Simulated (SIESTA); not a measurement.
Short convergence ladders for HfO2 (cubic fluorite structure with the Hf atom moved off its site, which leaves I4mm; 3 atoms in the cell)

```
CELL_PARAMETERS angstrom
      0.00000     2.53238     2.53238
      2.53238     0.00000     2.53238
      2.53238     2.53238     0.00000
ATOMIC_POSITIONS crystal
  Hf 0.00987 0.00987 0.99013
  O  0.25000 0.25000 0.25000
  O  0.75000 0.75000 0.75000
```

Base method: GGA PBE, numerical atomic orbitals TZP, PseudoDojo PBE standard norm-conserving potentials (rewritten from UPF to PSML) run with SIESTA.

Base settings: XC.functional = GGA; XC.authors = PBE; potentials = PseudoDojo PBE standard; PAO.BasisSize = TZP; PAO.EnergyShift = 0.005 Ry; MeshCutoff = 350 Ry; kgrid.MonkhorstPack = 4 4 4; OccupationFunction = FD; ElectronicTemperature = 232.09 K; MaxSCFIterations = 150.

Core times come from one kind of shared machine, to one figure; runs under 30 s give none.

**The k-point mesh**

The second cell is the first with its lattice scaled by 0.98.

Only quantities that move along the ladder and can be compared are tabulated.

| kgrid.MonkhorstPack | free energy less the last step's (meV/atom) | energy of the compressed cell less the first (meV/atom) | pressure (GPa) | largest difference of a force vector from the last step's (eV/Å) | gap on the mesh (eV) |
|---|---|---|---|---|---|
| 2 2 2 | 209.76 | 74.12 | 9.56 | 0.410 | 3.404 |
| 4 4 4 | 1.22 | 57.74 | 6.00 | 0.003 | 3.675 |
| 5 5 5 | 0.28 | 57.64 | 6.01 | 0.001 | 3.900 |
| 7 7 7 | 0.04 | 57.55 | 5.97 | 0.000 | 3.790 |
| 9 9 9 | 0.01 | 57.55 | 5.97 | 0.000 | 3.751 |
| 11 11 11 | 0.00 | 57.55 | 5.97 | 0.000 | 3.732 |
| 13 13 13 | 0.00 | 57.55 | 5.97 | 0.000 | 3.722 |
| 15 15 15 | 0.00 | 57.55 | 5.97 | 0.000 | 3.716 |
| 18 18 18 | 0.00 | 57.55 | 5.97 | 0.000 | 3.676 |

Coarsest kgrid.MonkhorstPack that holds the energy of the compressed cell less the first within 2 meV/atom of the last step, with all finer ones: 4 4 4; the step before is off by 17 meV/atom.

Coarsest kgrid.MonkhorstPack that holds the free energy within 5 meV/atom of the last step, with all finer ones: 4 4 4; the step before is off by 210 meV/atom.

The energy difference between the two cells stays within 1 meV/atom of the last step's from 4 4 4 on, the total only from 5 5 5 on: much of the error is common to both cells and cancels.

The gap on the mesh rises up to 5 5 5 and then falls, still by 0.04 eV at the last step, where the energies have long settled. It depends on which k-points the mesh holds: even meshes include zone-boundary points that odd ones miss.

**The SCF threshold**

In this ladder: SCF.DM.Tolerance = default; SCF.DM.Converge = false; SCF.H.Converge = false; SCF.FreeE.Converge = true.

The mesh stays at the base's, so the ladder's end is converged at best in this setting alone.

Only quantities that move along the ladder and can be compared are tabulated.

| SCF.FreeE.Tolerance | free energy less the last step's (meV/atom) | pressure (GPa) | largest difference of a force vector from the last step's (eV/Å) | gap on the mesh (eV) | core time / last (rough) |
|---|---|---|---|---|---|
| 1.0E-01 eV | 51.08 | -2.52 | 0.072 | 4.124 | 0.2 |
| 1.0E-02 eV | 4.92 | 8.65 | 0.016 | 3.534 | – |
| 1.0E-03 eV | 0.00 | 6.05 | 0.001 | 3.672 | 0.2 |
| 1.0E-04 eV | 0.00 | 6.05 | 0.001 | 3.672 | 0.2 |
| 1.0E-05 eV | 0.00 | 6.03 | 0.000 | 3.673 | 0.3 |
| 1.0E-07 eV | 0.00 | 6.00 | 0.000 | 3.675 | 0.3 |
| 1.0E-10 eV | 0.00 | 6.00 | 0.000 | 3.675 | 0.6 |
| 1.0E-12 eV | 0.00 | 6.00 | 0.000 | 3.675 | 1 |

Coarsest SCF.FreeE.Tolerance that holds the pressure within 0.5 GPa of the last step, with all finer ones: 1.0E-03 eV, at about 0.2 of the last step's time; the step before is off by 2.7 GPa.

Coarsest SCF.FreeE.Tolerance that holds the gap on the mesh within 0.05 eV of the last step, with all finer ones: 1.0E-03 eV, at about 0.2 of the last step's time; the step before is off by 0.14 eV.

Coarsest SCF.FreeE.Tolerance that holds the forces within 0.02 eV/Å of the last step, with all finer ones: 1.0E-02 eV; the step before is off by 0.072 eV/Å.

On the base run: the starting cell has typed, rounded lattice constants, without a prior relaxation at this level. Its lattice was rescaled by up to half a per cent. One atom was moved a little off its site on purpose. Spin-orbit coupling is off. Values carry the incompleteness of an atom-centred basis. In the base run, with a pressure of about 6 GPa the cell is away from its equilibrium volume at this level.
